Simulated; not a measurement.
Take TiO2 in the anatase structure (space group I4_1/amd, No. 141; a = 3.770 Å, c = 9.552 Å) as the base. Axes: x, y, z lie along a, b, c of the conventional cell.

Modification: the cell is stretched by 4.11 % along z with no lateral relaxation; the atoms relax in the strained cell.

Levels (PAW): PBEsol (420 eV, without spin-orbit coupling); r2SCAN (500 eV, spin-orbit coupling left out); HSE06 (420 eV, no SOC).

One geometry, relaxed with PBEsol, under each level:

```tsv
level	band gap	lowest conduction level above the VBM at special points	pressure
PBEsol	2.21 eV	Γ 2.21 eV; M 2.51 eV; R 3.17 eV; G 3.17 eV	-6.43 GPa
r2SCAN	2.63 eV	Γ 2.63 eV; M 2.92 eV; R 3.55 eV; G 3.55 eV	-5.19 GPa
HSE06	[?]	[?]	–
```

**Question.** Give the withheld HSE06 results.

**Answer.** 
- HSE06, band gap: 3.74 eV
- HSE06, lowest conduction level above the VBM at special points: Γ 3.74 eV; M 4.08 eV; R 4.80 eV

Single points use the geometry relaxed with PBEsol. Their cutoffs differ, which shifts pressures a little. The hybrid gap comes from the SCF mesh plus the semilocal run's edge points and a few special points and is an upper bound. No phonon test of stability was made. The base started in C2/c and relaxed to I4_1/amd at this level. All final runs are without spin polarisation.
